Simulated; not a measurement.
zinc blende AlAs, (111) cell, strained to InAs (held in plane at the lattice of InAs): strain +8.01 and +8.01 % in plane, -3.35 % along the normal after relaxing.

```
CELL_PARAMETERS angstrom
      4.37499     0.00000     0.00000
     -2.18749     3.78885     0.00000
      0.00000     0.00000     9.59006
ATOMIC_POSITIONS crystal
  Al 0.00000 0.00000 0.99557
  As 0.00000 0.00000 0.25443
  Al 0.33333 0.66667 0.32891
  As 0.33333 0.66667 0.58776
  Al 0.66667 0.33333 0.66224
  As 0.66667 0.33333 0.92109
```

Levels used, each named beside its values: PBE (plane waves to 420 eV, PAW); PBE with spin-orbit coupling (plane waves to 420 eV, PAW); HSE06 (plane waves to 420 eV, PAW); HSE06 with spin-orbit coupling (plane waves to 420 eV, PAW). Geometries and values that name no level are of the first. Values not marked SOC have no spin–orbit coupling; PBE gaps are too small against experiment. Its k-point mesh 9×9×4, Fermi–Dirac width 0.01 eV. HSE06 ran on meshes of its own (6×6×2); its edges and gaps are taken over the mesh and over extra points off it, mostly where PBE has its edges.

All levels ran on one geometry.

| level | mesh | gap (eV) | valence edge over the mean potential (eV) | conduction edge (eV) |
|---|---|---|---|---|
| PBE | 9×9×4 | 0.48 | 0.68 | 1.16 |
| HSE06 | 6×6×2 | (withheld) | (withheld) | (withheld) |
| PBE+SOC | 9×9×4 | 0.43 | 0.74 | 1.16 |
| HSE06+SOC | 6×6×2 | (withheld) | (withheld) | (withheld) |

### Question
Some entries are withheld; supply them.

### Answer

- HSE06, gap (eV): 1.12
- HSE06, valence edge over the mean potential (eV): 0.29
- HSE06, conduction edge (eV): 1.41
- HSE06+SOC, gap (eV): 1.07
- HSE06+SOC, valence edge over the mean potential (eV): 0.34
- HSE06+SOC, conduction edge (eV): 1.41
